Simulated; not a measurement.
The reference is CaS in the rock salt structure (space group Fm-3m, No. 225; a = 5.633 Å). Axes: x, y, z lie along the cube axes.

Structures relaxed with the program, PBEsol, PAW, cutoff 420 eV, scalar-relativistic without spin-orbit coupling.

Base:

Simulated powder pattern, Co Kα, λ = 1.79026 Å (kinematic, ideal powder, no thermal factors, no anomalous dispersion; the 8 strongest lines at most, above 2 %, up to 2θ = 90°):

```
2θ (°)  I/Imax (%)    hkl
------  ----------  -----
31.95          2.6  (111)
37.06          100  (200)
53.42           64  (220)
66.80           21  (222)
78.93          9.7  (400)
```

After one change:

Simulated powder pattern, Co Kα, λ = 1.79026 Å (kinematic, ideal powder, no thermal factors, no anomalous dispersion; the 8 strongest lines at most, above 2 %, up to 2θ = 90°):

```csv
2θ (°),I/Imax (%)
37.07,100
52.77,11
53.42,43
54.08,10
66.23,11
67.38,10
78.95,6.4
89.54,4.9
```

What was done to the base?
(A) tensor shear ε_xy = +2.00 %
(B) tensor shear ε_xy = +0.86 %
(C) tensor shear ε_xy = +1.14 %
(D) tensor shear ε_xy = +0.57 %

C, tensor shear ε_xy = +1.14 %. Its volume per atom is 22.34 Å³ against 22.34 Å³, and its space group is Immm (No. 71).

The cells carry an imposed strain or load. No phonon test of stability was made.
